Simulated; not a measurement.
## A computed series for BeTe: response to strain

The reference is BeTe in the zinc blende structure (space group F-43m, No. 216).

```
CELL_PARAMETERS angstrom
      0.00000     2.80217     2.80217
      2.80217     0.00000     2.80217
      2.80217     2.80217     0.00000
ATOMIC_POSITIONS crystal
  Be 0.00000 0.00000 0.00000
  Te 0.25000 0.25000 0.25000
```

Cartesian axes are those of the cell as printed.

Strains are applied to the cell and any free atomic positions relax; under biaxial strain the out-of-plane vector relaxes too.

All numbers come from PBEsol, spin-orbit coupling left out.

Candidates:
(a) biaxial strain −0.42 %, plane normal [111], relaxed out of plane
(b) biaxial strain +1.67 %, plane normal [111], relaxed out of plane
(c) biaxial strain −1.25 %, plane normal [111], relaxed out of plane
(d) biaxial strain −2.08 %, plane normal [111], relaxed out of plane
(e) biaxial strain +2.50 %, plane normal [111], relaxed out of plane

Notes on the quantities. in-plane stress: mean in-plane stress (compression positive).

Problem. Estimate the in-plane stress of each in GPa, and list them from the lowest up.

Solution. (e) biaxial strain +2.50 %, plane normal [111], relaxed out of plane (-3.2 GPa), (b) biaxial strain +1.67 %, plane normal [111], relaxed out of plane (-2.2 GPa), (a) biaxial strain −0.42 %, plane normal [111], relaxed out of plane (+0.6 GPa), (c) biaxial strain −1.25 %, plane normal [111], relaxed out of plane (+1.9 GPa), (d) biaxial strain −2.08 %, plane normal [111], relaxed out of plane (+3.2 GPa)

Whether these cells are dynamically stable was not tested.
